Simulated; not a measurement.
Results of HSE06 (PAW) for Ca2C (model structure, started from the fluorite type, Fm-3m, No. 225, 3 atoms in the cell).

Settings: plane-wave cutoff 460 eV, 8×8×8 k mesh, Fermi–Dirac smearing 0.05 eV, scalar-relativistic PAW data made under PBE.

Cell (relaxed with PBEsol):

```xyz
3
Lattice="0.0000 3.1023 3.1023 3.1023 0.0000 3.1023 3.1023 3.1023 0.0000" Properties=species:S:1:pos:R:3 pbc="T T T"
C      0.0000     0.0000     0.0000
Ca     1.5511     1.5511     1.5511
Ca     4.6534     4.6534     4.6534
```

Problem. Predict the band gap and direct gap at Γ.

Solution. 
- band gap: 0.80 eV (on the SCF k mesh) (direct)
- direct gap at Γ: 2.63 eV

Note: PBE has no gap here, and a hybrid on a coarse mesh can open a false one; the relaxation could raise the start's symmetry but not lower it, so the cell can be a saddle point; cell and atoms aren't relaxed at this level (pressure 1.9 GPa).

Static lattice: no zero-point or thermal effects.

The result took about 2.2 core-minutes (a rough figure).

A model structure was made by putting elements into a prototype or built by hand; it is no filed structure, need not be a known phase, and can be a saddle point held by its symmetry.
